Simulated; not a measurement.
Start of a relaxation of silicon (0 0 1) on Si0.75Ge0.25, ordered (0 0 1) (film strained to the substrate, started from cuts of the bulks and a machine-learned relaxation), prepared with a machine-learned potential. The cell is hypothetical: it has no vacuum and two interfaces, and its 23 atomic layers are an odd number, so the diamond stacking is broken at the interface across the cell boundary along c:

```
CELL_PARAMETERS angstrom
      5.53257     0.00000    -0.11690
      0.00000     5.53278     0.10175
     -1.62937    -0.76663    32.23074
ATOMIC_POSITIONS crystal
  Ge 0.98755 0.04659 0.11813
  Si 0.48660 0.54689 0.11875
  Ge 0.47249 0.05732 0.03467
  Si 0.95097 0.53877 0.03484
  Si 0.22255 0.30150 0.07557
  Si 0.71856 0.78560 0.07553
  Ge 0.07775 0.03984 0.29088
  Si 0.57501 0.54104 0.29066
  Si 0.75721 0.30404 0.16150
  Si 0.25631 0.79271 0.16167
  Ge 0.52971 0.04656 0.20478
  Si 0.02845 0.54611 0.20442
  Si 0.29980 0.30417 0.24759
  Si 0.80114 0.78943 0.24773
  Ge 0.15732 0.03426 0.46172
  Si 0.65753 0.53475 0.46252
  Si 0.84593 0.29460 0.33376
  Si 0.34585 0.78211 0.33404
  Ge 0.61915 0.03594 0.37684
  Si 0.11785 0.53465 0.37657
  Si 0.38696 0.29367 0.41940
  Si 0.88688 0.77745 0.41934
  Si 0.69308 0.03542 0.54709
  Si 0.19297 0.53436 0.54698
  Si 0.92211 0.28624 0.50516
  Si 0.42831 0.78346 0.50520
  Si 0.22951 0.03573 0.63068
  Si 0.72947 0.53554 0.63061
  Si 0.46029 0.28546 0.58886
  Si 0.96173 0.78586 0.58882
  Si 0.76975 0.03355 0.71479
  Si 0.26984 0.53360 0.71478
  Si 0.99812 0.28586 0.67267
  Si 0.49846 0.78583 0.67265
  Si 0.31000 0.03174 0.79908
  Si 0.81004 0.53170 0.79907
  Si 0.53893 0.28360 0.75700
  Si 0.03906 0.78369 0.75700
  Si 0.84847 0.03188 0.88326
  Si 0.34836 0.53204 0.88325
  Si 0.07905 0.28217 0.84105
  Si 0.57912 0.78201 0.84103
  Si 0.36647 0.05032 0.96443
  Si 0.86587 0.55181 0.96478
  Si 0.61529 0.28353 0.92530
  Si 0.11576 0.78405 0.92526
```

Calculation: PBE (plane waves to 420 eV, PAW). No spin–orbit coupling; the runs are not spin-polarised. Its k-point mesh 4×4×1, Fermi–Dirac width 0.05 eV.

Held fixed: cell quantities a, b, gamma; free forces relaxed under 0.04 eV/Å.

Question: What does it relax into, and how much energy is released?

Answer: The energy falls by 2.430 eV, and the end has space group P1. At the mis-stacked interface, the atoms of each of the two facing layers move together into pairs (dimers), so this energy is not that of a coherent silicon–SiGe interface.

```
CELL_PARAMETERS angstrom
      5.53167     0.00071    -0.15365
      0.00027     5.53257     0.11290
     -1.84473    -0.70046    32.16272
ATOMIC_POSITIONS crystal
  Ge 0.98768 0.01782 0.11720
  Si 0.47183 0.55017 0.11752
  Ge 0.52122 0.13042 0.03441
  Si 0.86375 0.44281 0.03514
  Si 0.21015 0.29100 0.07626
  Si 0.70432 0.77864 0.07155
  Ge 0.06638 0.03421 0.28954
  Si 0.56415 0.53899 0.28951
  Si 0.75121 0.29173 0.15784
  Si 0.25324 0.77963 0.16299
  Ge 0.52583 0.04347 0.20340
  Si 0.01934 0.53036 0.20343
  Si 0.29350 0.29280 0.24680
  Si 0.79334 0.78078 0.24612
  Ge 0.15067 0.03795 0.46202
  Si 0.65022 0.53846 0.46154
  Si 0.83601 0.29270 0.33223
  Si 0.33750 0.78154 0.33294
  Ge 0.60841 0.03855 0.37591
  Si 0.10735 0.53676 0.37543
  Si 0.37760 0.29448 0.41877
  Si 0.88057 0.78138 0.41868
  Si 0.69267 0.03880 0.54727
  Si 0.19268 0.53916 0.54681
  Si 0.91677 0.29156 0.50492
  Si 0.42693 0.78566 0.50493
  Si 0.23420 0.04048 0.63172
  Si 0.73473 0.53899 0.63127
  Si 0.46213 0.28872 0.58923
  Si 0.96507 0.79001 0.58930
  Si 0.77510 0.03827 0.71596
  Si 0.27737 0.54259 0.71590
  Si 0.00500 0.29030 0.67404
  Si 0.50571 0.78986 0.67338
  Si 0.31474 0.04723 0.80031
  Si 0.82108 0.53529 0.80038
  Si 0.54689 0.29082 0.75785
  Si 0.04739 0.79082 0.75842
  Si 0.85121 0.02608 0.88469
  Si 0.36851 0.55724 0.88467
  Si 0.09024 0.29124 0.84502
  Si 0.58714 0.79181 0.83992
  Si 0.31615 0.13843 0.96446
  Si 0.98354 0.44541 0.96563
  Si 0.63071 0.29281 0.92506
  Si 0.13137 0.79123 0.92936
```
